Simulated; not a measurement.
Li2S, response to strain

Start from Li₂S in the anti-fluorite structure (space group Fm-3m, No. 225; a = 5.655 Å). Axes: x, y, z lie along the cube axes.

Strains are applied to the cell, with its other strains held at zero, and any free atomic positions relax.

All numbers come from PBEsol, spin-orbit coupling left out.

Notes on the quantities. energy relative to the base: free energy F.

| variant | volume per atom | energy relative to the base | smallest direct gap | electron mass | band gap |
|---|---|---|---|---|---|
| base | 15.07 Å³ | 0 meV/atom | 4.21 eV | 0.62 mₑ along k, 0.33 mₑ across (at X) | 3.20 eV |
| uniaxial strain ε_zz = −3.00 % | 14.62 Å³ | +3.7 meV/atom | 4.31 eV | 0.58 mₑ along k, 0.34 mₑ across (at X) | 3.03 eV |
| uniaxial strain ε_zz = −2.50 % | 14.69 Å³ | ___ | ___ | not given | ___ |
| uniaxial strain ε_zz = −2.00 % | 14.77 Å³ | +1.6 meV/atom | 4.27 eV | 0.60 mₑ along k, 0.33 mₑ across (at X) | 3.09 eV |
| uniaxial strain ε_zz = −1.50 % | 14.84 Å³ | +0.9 meV/atom | 4.26 eV | 0.60 mₑ along k, 0.33 mₑ across (at X) | 3.12 eV |
| uniaxial strain ε_zz = −1.00 % | 14.92 Å³ | +0.4 meV/atom | 4.24 eV | 0.61 mₑ along k, 0.33 mₑ across (at X) | 3.15 eV |
| uniaxial strain ε_zz = −0.50 % | 14.99 Å³ | +0.1 meV/atom | 4.23 eV | 0.61 mₑ along k, 0.33 mₑ across (at X) | 3.17 eV |
| uniaxial strain ε_zz = +1.00 % | 15.22 Å³ | +0.4 meV/atom | 4.15 eV | 0.62 mₑ along k, 0.33 mₑ across (at X) | 3.19 eV |
| uniaxial strain ε_zz = +1.50 % | 15.30 Å³ | +0.9 meV/atom | 4.12 eV | 0.61 mₑ along k, 0.33 mₑ across (at X) | 3.18 eV |
| uniaxial strain ε_zz = +2.00 % | 15.37 Å³ | +1.6 meV/atom | 4.09 eV | 0.62 mₑ along k, 0.34 mₑ across (at X) | 3.17 eV |

### Question
Fill in the withheld entries from the trend.

### Answer

- uniaxial strain ε_zz = −2.50 %, energy relative to the base: +2.6 meV/atom
- uniaxial strain ε_zz = −2.50 %, smallest direct gap: 4.29 eV
- uniaxial strain ε_zz = −2.50 %, band gap: 3.06 eV

Effective masses come from finite differences of ±0.01 Å⁻¹. Along k means along the line from Γ to the band edge. Stability against distortions was not tested.
